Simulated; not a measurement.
Defect migration in wurtzite AlN with all lengths changed by +1 %: interstitial H, charge state +1. Method: PBE, PAW (plane waves to 420 eV).

Settings: 72 host sites, the strained lattice (strain from the relaxed PBE one, atoms relaxed), a 2×2×2 k-point mesh shifted by half a step along c, smearing 0.01 eV, spin-restricted, no image-charge correction. Energies are static. The charge state is imposed; whether it is stable for some Fermi level was not computed. Sites that were not tried may lie lower. The start lies 0.25 eV above the lowest site run (PBE).

The step: a direct jump of one H atom; the atom moves 1.25 Å along (-0.39, 0.00, 0.00) of the unit cell; the moving atom starts with neighbours 2 Al at 2.02, Al at 2.08; N at 1.04 Å and ends with 2 Al at 2.02, Al at 2.08; N at 1.04 Å.

Task: Give the migration barrier of this step at the level PBE, PAW.

Result: 756 meV, the same both ways. At the saddle the moving atom has neighbours Al at 1.74; 2 N at 1.43 Å. The saddle point's order was not checked, and it lies on a symmetry element of the cell, where a band can be held.
